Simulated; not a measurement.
Consider a (110) superlattice of 4 layers of InP and 12 of MgSe (both in the zinc blende type), in-plane lattice that of InP; the cell holds In4P4Mg12Se12 (MgSe held in this type, which need not be the stable form).

These are PBE (plane waves to 420 eV, PAW) values and carry that method's errors. No spin–orbit coupling; PBE gaps are too small against experiment. Its k-point mesh 6×4×1, Fermi–Dirac width 0.01 eV.

Task: Predict its period and gap.

Result: 
* **period**: 34.06 Å
* **in-plane lattice vector**: 4.215 Å
* **strain of bulk MgSe held on this lattice, in plane and along the normal**: -0.58 and -0.66 %, then +0.57 %
* **PBE gap of the superlattice over the mesh and listed points off it**: 1.07 eV
* **band offsets**: not given, since the middle of a layer isn't like its bulk (the averaged potential bends, or planes rumple or pair)
